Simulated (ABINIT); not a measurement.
**Several settings converged on SnTe (I4mm, 2 atoms in the cell)**

```
SnTe
1.0
    0.00000     3.14420     3.14420
    3.14420     0.00000     3.14420
    3.14420     3.14420     0.00000
Sn Te
1 1
Direct
  0.00795   0.00795   0.99205
  0.50000   0.50000   0.50000
```

Base method: PBEsol, norm-conserving pseudopotentials (PseudoDojo nc-sr-04 PBEsol standard) (plane waves; ABINIT).

Base settings: pseudos = [Sn.upf, Te.upf]; ecut = 41 Ha; ixc = -116133; occopt = 3; tsmear = 0.00036749 Ha; ngkpt = 3 3 3; nshiftk = 1; shiftk = 0 0 0; potentials = PseudoDojo nc-sr-04 PBEsol standard; nband = 21.

The count of work is k-points × plane waves × bands × iterations; it is no time. Core times come from one kind of shared machine, to one figure; runs under 30 s give none.

**The cutoff for other potential files**

Level: DFT, PBEsol, plane waves, norm-conserving pseudopotentials (PseudoDojo nc-fr-04 PBEsol standard).

In this ladder: potentials = PseudoDojo nc-fr-04 PBEsol standard.

The second cell is the first with its lattice scaled by 0.98.

The Γ-centred 3×3×3 mesh misses the L point, where the band edges of SnTe lie. The gap on the mesh is therefore far larger than the crystal's true gap and serves only to show the effect of the cutoff.

The mesh stays at the base's, so the ladder's end is converged at best in this setting alone.

Only quantities that move along the ladder and can be compared are tabulated.

```csv
ecut,free energy less the last step's (meV/atom),energy of the compressed cell less the first (meV/atom),pressure (GPa),largest difference of a force vector from the last step's (eV/Å),gap on the mesh (eV),count of work / last,core time / last (rough)
18 Ha,27447.33,-556.66,-541.17,0.013,1.616,0.099,–
22 Ha,6401.85,142.71,-194.88,0.003,1.588,0.13,–
28 Ha,367.38,12.77,-20.42,0.001,1.561,0.19,0.3
34 Ha,5.14,17.46,-0.47,0.000,1.559,0.26,0.3
40 Ha,1.84,17.62,-0.07,0.000,1.559,0.35,0.4
48 Ha,1.29,17.60,-0.07,0.000,1.559,0.46,0.4
60 Ha,0.45,17.59,-0.06,0.000,1.559,0.65,0.7
80 Ha,0.00,17.58,-0.06,0.000,1.559,1.0,1
```

Coarsest ecut that holds the gap on the mesh within 0.05 eV of the last step, with all finer ones: 22 Ha, at 0.13 of the last step's count of work; the step before is off by 0.058 eV.

Coarsest ecut that holds the free energy within 2 meV/atom of the last step, with all finer ones: 40 Ha, at 0.35 of the last step's count of work and about 0.4 of the last step's time; the step before is off by 5.1 meV/atom.

Coarsest ecut that holds the pressure within 1 GPa of the last step, with all finer ones: 34 Ha, at 0.26 of the last step's count of work and about 0.3 of the last step's time; the step before is off by 20 GPa.

The energy difference between the two cells stays within 1 meV/atom of the last step's from 34 Ha on, the total only from 60 Ha on: much of the error is common to both cells and cancels.

At the lowest cutoff the pressure lies 541 GPa under the last step's, the usual sign of Pulay stress in an incomplete plane-wave basis.

**The relaxed cell against the cutoff**

On SnTe (Fm-3m, 2 atoms in the cell): atoms on their sites.

In this ladder: ionmov = 2; ntime = 40; tolmxf = 0.0001 Ha/bohr; optcell = 2; dilatmx = 1.08; ecutsm = 0.5 Ha.

The mesh stays at the base's, so the ladder's end is converged at best in this setting alone.

Only quantities that move along the ladder and can be compared are tabulated.

```tsv
ecut	relaxed volume (Å³/atom)	relaxation steps	core time / last (rough)
21 Ha	26.944	7	0.2
25 Ha	30.800	5	0.2
29 Ha	30.888	7	0.3
35 Ha	30.996	3	0.2
41 Ha	31.007	3	0.4
49 Ha	31.006	3	0.5
62 Ha	31.006	3	0.4
82 Ha	31.006	3	1
```

Coarsest ecut that holds the relaxed volume within 0.062 Å³/atom of the last step, with all finer ones: 35 Ha, at about 0.2 of the last step's time; the step before is off by 0.12 Å³/atom.

At the lowest cutoff the cell relaxes to a volume 13 % smaller than at the highest.

On the base run: the starting cell has typed, rounded lattice constants, without a prior relaxation at this level. Its lattice was rescaled by up to half a per cent. One atom was moved a little off its site on purpose. Spin-orbit coupling is off.
